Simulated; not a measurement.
Unnamed-code run on TiCdO3 (R-3, 10 atoms in the cell): self-consistent single point.

Computed with PBEsol, default PAW files made with PBE (plane waves; the unnamed code).

```
CELL_PARAMETERS angstrom
      2.62995     1.51840     4.96848
     -2.62995     1.51840     4.96848
      0.00000    -3.03680     4.96848
ATOMIC_POSITIONS crystal
  Ti 0.84995 0.84995 0.84995
  Ti 0.15005 0.15005 0.15005
  Cd 0.63682 0.63682 0.63682
  Cd 0.36318 0.36318 0.36318
  O  0.80451 0.43770 0.03581
  O  0.19549 0.56230 0.96419
  O  0.03581 0.80451 0.43770
  O  0.96419 0.19549 0.56230
  O  0.43770 0.03581 0.80451
  O  0.56230 0.96419 0.19549
```

Reference input (self-consistent single point, DFT, PBEsol, plane waves, default PAW files made with PBE): basis.ecutwfc = 420 eV; kpoints.mp_grid.grid = 4 4 4; hamiltonian.xc = pbesol; hamiltonian.pseudopotentials = {kind: paw} (the program's default PAW files); scf.occupations.method = fixed. This run's input differs from it in these lines:

Unnamed-code input:
```diff
@@ -22,3 +22,6 @@
   xc: pbesol
-  pseudopotentials: { kind: paw }
+  pseudopotentials: { kind: paw_fr }
+magnetization:
+  noncollinear: true
+  spin_orbit: false
 scf:
```

Log, with long lists cut:

```
SCF iter   1: F=—  HF=-24690.957376 eV  |F-HF|=—  |Δ(HF+E_count)|=         —  Δρ=8.33e-2  dr2=6.11e0  dr2_m=0.00e0 (ungated)  ethr=3.10e-3  |M|=0.00e0 ∫|m|=0.00e0 μB  |m|>n=0.0e0 m-floor=0.0e0 τ_xc=0.0e0  β_m=0.30  ⟨swp⟩=4.0  Hψ=4678  notcnv=0  defer=190
all-band conjugate gradients solve this SCF's bands
preconditioner: auto → Resta (q_TF=auto, 2.650 Å⁻¹)
spin=Noncollinear: Resta preconditioning applied to the charge; magnetization (m_x, m_y, m_z) channels mix plain (no charge-response kernel on spin).
   [... lines left out ...]
SCF iter   9: F=—  HF=-24689.044417 eV  |F-HF|=—  |Δ(HF+E_count)|=   2.22e-6  Δρ=1.78e-5  dr2=3.39e-7  dr2_m=0.00e0 (ungated)  ethr=4.26e-9  |M|=0.00e0 ∫|m|=0.00e0 μB  |m|>n=0.0e0 m-floor=0.0e0 τ_xc=0.0e0  β_m=0.98  ⟨swp⟩=2.0  Hψ=2610  notcnv=0  defer=190
SCF iter  10: F=-24689.044417 eV  HF=-24689.044417 eV  |F-HF|=6.44e-9  |Δ(HF+E_count)|=   1.64e-7  Δρ=4.03e-6  dr2=2.07e-8  dr2_m=0.00e0 (ungated)  ethr=1.00e-10  |M|=0.00e0 ∫|m|=0.00e0 μB  |m|>n=0.0e0 m-floor=0.0e0 τ_xc=0.0e0  ⟨swp⟩=10.8  Hψ=6856  notcnv=0
SCF 1 converged in 10 iterations: F = -24689.044417 eV  dr2 = 2.07e-8
Magnetization: |M| = 0.0000 μB,  M = (+0.0000, +0.0000, +0.0000) μB
Absolute magnetization: 0.0000 μB (∫|m|)
  site 0: m = (+0.0000, +0.0000, +0.0000) μB, |m| = 0.0000 μB  (R = 0.78 Å)
  site 1: m = (+0.0000, +0.0000, +0.0000) μB, |m| = 0.0000 μB  (R = 0.78 Å)
  site 2: m = (+0.0000, +0.0000, +0.0000) μB, |m| = 0.0000 μB  (R = 0.92 Å)
  site 3: m = (+0.0000, +0.0000, +0.0000) μB, |m| = 0.0000 μB  (R = 0.92 Å)
  site 4: m = (+0.0000, +0.0000, +0.0000) μB, |m| = 0.0000 μB  (R = 0.78 Å)
  site 5: m = (+0.0000, +0.0000, +0.0000) μB, |m| = 0.0000 μB  (R = 0.78 Å)
  site 6: m = (+0.0000, +0.0000, +0.0000) μB, |m| = 0.0000 μB  (R = 0.78 Å)
  site 7: m = (+0.0000, +0.0000, +0.0000) μB, |m| = 0.0000 μB  (R = 0.78 Å)
   [... lines left out ...]
Free energy (F): -24689.044417 eV
Fermi energy:    9.397568 eV
   [... lines left out ...]
  atom  10  O      0.04028677     0.00504749    -0.04449117
--- Stress (GPa, compression-positive) ---
       -3.255506       0.000000       0.000000
       -0.000000      -3.255506      -0.000000
       -0.000000      -0.000000      -2.672083
  P = ⅓ Tr σ = -3.0610 GPa (-30.610 kbar)
  The stress holds the Pulay correction. Without it, at fixed plane waves, as pw.x and ABINIT print it: P = -3.7098 GPa
```

The run converged in 10 iterations. Against the reference run the pressure stays at -3.06 GPa, the largest force stays at 0.085 eV/Å and the gap on the mesh stays at 2.997 eV.

The starting cell comes from a database of computed structures (which also holds hypothetical and non-ambient phases and stackings), without a prior relaxation at this level. With a pressure of about -3 GPa the cell is away from its equilibrium volume at this level. The unnamed code's pressure includes its estimate of the finite-basis (Pulay) stress. Without the estimate this run gives -3.71 GPa.

Cost on one core of a shared machine: roughly 40 s.
